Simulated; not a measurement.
Consider this model of amorphous Si30N45Nb3.

```
CELL_PARAMETERS angstrom
      9.50713    -0.16296    -0.24295
     -0.16296     9.56116    -0.09742
     -0.24295    -0.09742     9.78327
ATOMIC_POSITIONS crystal
  Si 0.21371 0.00941 0.23222
  Si 0.05224 0.92053 0.72012
  Si 0.16277 0.32932 0.18483
  Si 0.77488 0.96402 0.50107
  Si 0.67828 0.62575 0.83790
  Si 0.74825 0.52917 0.10726
  Si 0.00745 0.16950 0.38972
  Si 0.90680 0.75862 0.28202
  Si 0.83621 0.51466 0.62498
  Si 0.41998 0.52992 0.17808
  Si 0.33063 0.06869 0.74386
  Si 0.21465 0.95388 0.47480
  Si 0.53467 0.85619 0.67331
  Si 0.74505 0.95931 0.09227
  Si 0.43557 0.55210 0.60508
  Si 0.76980 0.20187 0.96714
  Si 0.46748 0.25041 0.95191
  Si 0.03355 0.82342 0.02572
  Si 0.62392 0.69831 0.43051
  Si 0.61456 0.44050 0.42728
  Si 0.90442 0.44540 0.34039
  Si 0.12607 0.66520 0.49743
  Si 0.18944 0.64720 0.17786
  Si 0.59872 0.36153 0.71320
  Si 0.43328 0.20225 0.18946
  Si 0.12398 0.40967 0.59326
  Si 0.71596 0.18571 0.30125
  Si 0.46346 0.04013 0.44625
  Si 0.15947 0.24125 0.85824
  Si 0.81038 0.90617 0.81020
  N  0.53674 0.52708 0.75981
  N  0.47034 0.36313 0.10441
  N  0.09368 0.71176 0.32639
  N  0.75533 0.13811 0.14008
  N  0.76709 0.34182 0.64178
  N  0.77446 0.81550 0.39663
  N  0.13172 0.32898 0.00932
  N  0.07901 0.37596 0.75715
  N  0.24905 0.48524 0.23292
  N  0.91611 0.20504 0.86693
  N  0.44379 0.09938 0.04600
  N  0.54342 0.56674 0.31465
  N  0.35554 0.68733 0.11183
  N  0.33572 0.06524 0.56756
  N  0.58901 0.87919 0.13638
  N  0.26036 0.18816 0.23022
  N  0.71449 0.57328 0.51449
  N  0.08638 0.01561 0.35748
  N  0.88043 0.97893 0.65653
  N  0.24888 0.54543 0.57010
  N  0.68058 0.78661 0.75837
  N  0.66216 0.63389 0.00758
  N  0.85007 0.56568 0.79305
  N  0.61859 0.26278 0.86208
  N  0.07390 0.24433 0.53872
  N  0.42653 0.92328 0.79868
  N  0.49685 0.38393 0.54720
  N  0.15065 0.06581 0.77617
  N  0.85286 0.58624 0.24633
  N  0.48429 0.72375 0.54786
  N  0.33930 0.93448 0.34745
  N  0.82659 0.38986 0.03495
  N  0.74601 0.01209 0.92639
  N  0.01119 0.31465 0.28101
  N  0.13227 0.83036 0.58562
  N  0.83163 0.11246 0.42109
  N  0.89532 0.85954 0.13613
  N  0.05989 0.63981 0.03998
  N  0.97698 0.84574 0.85748
  N  0.74270 0.35801 0.34246
  N  0.60229 0.97778 0.55148
  N  0.98656 0.52059 0.51543
  N  0.18780 0.90857 0.08786
  N  0.34024 0.24079 0.82043
  N  0.53861 0.15633 0.33274
  Nb 0.98247 0.46848 0.93607
  Nb 0.91566 0.21244 0.67871
  Nb 0.43130 0.87847 0.02679
```

Methods: PBE, scalar-relativistic without spin-orbit coupling; r2SCAN, scalar-relativistic without spin-orbit coupling; HSE06, scalar-relativistic without spin-orbit coupling. Neutral PBE cell, which sets geometry, pressure and energy: sampling: a 2×2×2 Γ-centred mesh; Fermi-Dirac width 0.02 eV; no spin polarisation. Exact exchange is cut at the faces of this 10 Å cell, which leaves hybrid gaps a finite-size error.

A CHGNet melt-quench gave the starting glass, which DFT then relaxed. N atoms were pushed apart during the dynamics, to hinder bonds among them. The hot cell started wider than the set density and was brought back towards it in steps. It is the lowest in DFT energy of 2 quenches. It is a model cell: composition and starting density were chosen by hand, and all elements were melted together. No dispersion term was used. The quench was far faster than any real one, so the model tends to hold more defects than a real film. One small periodic cell is one sample of the glass; other quenches scatter about these values. Volume and shape were free in the relaxation.

### Question
Give the pressure and the spacing of the highest filled and lowest empty levels.

### Answer

| Item | Value |
|---|---|
| Pressure on a 2×2×2 Γ-centred mesh | 0.08 GPa |
| Largest force and stress component on that mesh (the relaxation ran on the zone centre alone) | 0.19 eV/Å and 0.2 GPa |
| Gap between localised states on a 2×2×2 Γ-centred mesh (PBE) | 1.72 eV |
| Gap between localised states at the zone centre (PBE) | 1.76 eV |
| Gap between localised states at the zone centre (r2SCAN) | 2.04 eV |
| Gap between localised states at the zone centre (HSE06) | 2.89 eV |
| Distance between the nearest levels spread over more than a fifth of the atoms or a third of the atoms of their main element (six at least) (PBE, zone centre) | 2.60 eV |

### Question
At PBE and the zone centre, how localised are the states just below and above the Fermi level (participation number: the atoms over which a state spreads)?

### Answer
The highest filled state is spread over 7.3 atoms' worth, largest on N41, with weights by element (charge in smoothed Voronoi cells) N 0.88, Si 0.08, Nb 0.04. The lowest empty state is spread over 4.2 atoms' worth, largest on Nb76, with weights by element (charge in smoothed Voronoi cells) Nb 0.55, N 0.34, Si 0.11.

At PBE the levels at both edges of the gap are localised (band-tail or defect states), and the nearest spread-out levels lie 2.6 eV apart at the zone centre.

Neighbours within Si-Si 2.60 Å, Si-N 2.10 Å, Si-Nb 2.78 Å, N-N 1.70 Å, N-Nb 2.58 Å, Nb-Nb 3.12 Å count as bonded. Two cations that share two anions don't count as bonded, nor two that share one unless they lie closer than Si-Si 2.38 Å, Si-Nb 2.71 Å, Nb-Nb 3.04 Å.

Added carriers, by PBE, scalar-relativistic without spin-orbit coupling on the zone centre alone. Charged cells keep the cell fixed and stand in a uniform background, with no image correction, at a width of 0.01 eV; where the count is odd the moment is locked at 1 μB, unless the neutral cell bore moments. Each starts from the undistorted neutral geometry alone. PBE's self-interaction favours spread-out carriers, so it can miss traps that a hybrid finds.

### Question
What happens at PBE when the cell takes an extra electron and the atoms relax?

### Answer
Relaxation lowers the charged cell by 0.23 eV. The largest moves are Si6 0.11 Å, Nb76 0.10 Å, N37 0.10 Å, N53 0.08 Å. The level that holds the added charge spreads over 3.9 atoms' worth, most on Nb76 (weight 0.49): a localised (trapped) carrier, which neighbours of that atom can share. No bond crosses its cut-off with a change of over 0.15 Å (metal-metal contacts aside). Made neutral again at that geometry, the cell lies +0.32 eV from the neutral start.

### Question
What happens at PBE when the cell takes a hole and the atoms relax?

### Answer
Relaxation lowers the charged cell by 0.24 eV. The largest moves are N45 0.15 Å, Nb78 0.15 Å, N74 0.09 Å, Si29 0.07 Å. The level that was emptied spreads over 6.3 atoms' worth, most on N41 (weight 0.27): a partly localised carrier. No bond crosses its cut-off with a change of over 0.15 Å (metal-metal contacts aside). Made neutral again at that geometry, the cell lies +0.37 eV from the neutral start.

A PBE run started with 1 μB on atoms that lack a bond or may hold spare charge lost its moments; other starts weren't tried.
